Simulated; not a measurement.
Base system: GaP in the zinc blende structure (space group F-43m, No. 216; a = 5.451 Å).

The other end (x = 1) is GaAs in the zinc blende structure (space group F-43m, No. 216): 22.75 Å³/atom, gap 0.96 eV.

Computed with Kohn–Sham DFT with the r2SCAN functional, run with PAW and 500 eV plane waves, scalar-relativistic without spin-orbit coupling.

Before the change:

Band gap: 1.85 eV
Shortest interatomic distance: 2.361 Å

Now apply this change: As replaces 66.7 % of the P, ordered in a cell of 6 atoms (starting symmetry P3m1) and fully relaxed.

Starting cell:

```yaml
crystal:
  lattice:
    - [-2.79838, 0.00000, -2.79838]
    - [2.79838, -2.79838, 0.00000]
    - [-5.59676, -5.59676, 5.59676]
  atoms:
    - { symbol: P, position: [0.00000, 0.00000, 0.75000] }
    - { symbol: As, position: [0.33333, 0.66667, 0.41667] }
    - { symbol: As, position: [0.66667, 0.33333, 0.08333] }
    - { symbol: Ga, position: [0.00000, 0.00000, 0.00000] }
    - { symbol: Ga, position: [0.33333, 0.66667, 0.66667] }
    - { symbol: Ga, position: [0.66667, 0.33333, 0.33333] }
```

Task: Estimate the effect on the gap character.

Result: The gap character (in this cell's own zone, which can be folded) is direct at Γ.

Task: What happens to the band gap?

Result: The band gap falls by 0.55 eV (1.85 eV → 1.30 eV).

Task: How does this affect the shortest interatomic distance?

Result: The shortest interatomic distance goes up by 0.0026 Å to 2.363 Å.

Each cell is one ordered arrangement of few atoms, which overstates ordering effects compared with a random alloy. Stability against distortions was not tested. Labels are those of the standard path for the cell's own space group.
